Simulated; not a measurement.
A calculation on AlB2-type AlB2 returned lattice constant a 2.989 Å, lattice parameter c 3.269 Å, cohesive energy 5.34 eV/atom.

For reference: lattice constant a 3.006 Å (measured, 300 K, no zero-point or thermal correction, Al-deficient sample, Al0.89B2; as tabulated in Loa et al. (2002), arXiv:cond-mat/0206051); lattice parameter c 3.255 Å (measured, 300 K, no zero-point or thermal correction, Al-deficient sample, Al0.89B2; as tabulated in Loa et al. (2002), arXiv:cond-mat/0206051).

**Question.** Which level of theory produced these numbers?
A. r²SCANh
B. revPBE
C. B3LYP (VWN-RPA form)
D. PBE

**Answer.** A, r²SCANh

The others give: revPBE 3.020 Å, 3.311 Å, 5.02 eV/atom; B3LYP (VWN-RPA form) 2.999 Å, 3.307 Å, 4.59 eV/atom; PBE 3.007 Å, 3.290 Å, 5.35 eV/atom.

Unless a cell is named, each level is at its own relaxed cell (B3LYP (VWN-RPA form) 8.59, PBE 8.59, r²SCANh 8.43, revPBE 8.72 Å³/atom).

The program's density-functional and Hartree–Fock values are scalar-relativistic unless marked +SOC, with PAW data made under PBE.
